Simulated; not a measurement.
The starting structures come from a database of crystals and need not be the phases stable at ambient conditions.

 Where the default PAW files enter, the runs use the earlier of the program's two default sets.

Inside the gap of an insulator the Bloch states are evanescent, with a wavenumber k + iκ along the transport direction.

```
CELL_PARAMETERS angstrom
      3.14955     0.00000     0.00000
     -1.57477     6.99601     1.64898
      1.57477     0.42851     2.69372
ATOMIC_POSITIONS crystal
  Mo 0.00000 0.00000 0.00000
  S  0.09774 0.76440 0.56893
  S  0.56893 0.23560 0.09774
```

Space group of this cell: P-6m2. The cell was relaxed by PBE-D3(BJ); by r2SCAN its mean pressure is 2.3 GPa.

Transport runs along the normal of the first two printed cell vectors, the (101) plane of the conventional cell.

The gap is the functional's own. No spin-orbit coupling. Mid-gap values are interpolated on the energy grid. The smallest κ is sought on a coarse 10×4 mesh of in-plane wavevectors, so a finer mesh may find a smaller one.

**Question.** Estimate the band gap and the smallest decay constant κ at mid-gap that r2SCAN returns for this system.

**Answer.** Gap 1.32 eV on a 12×12×12 mesh; κ = 0.231 1/Å, at (-0.300, 0.250) of the in-plane reciprocal vectors. At the zone centre, at the nearest computed energy, the slowest state has κ = 0.33 1/Å.
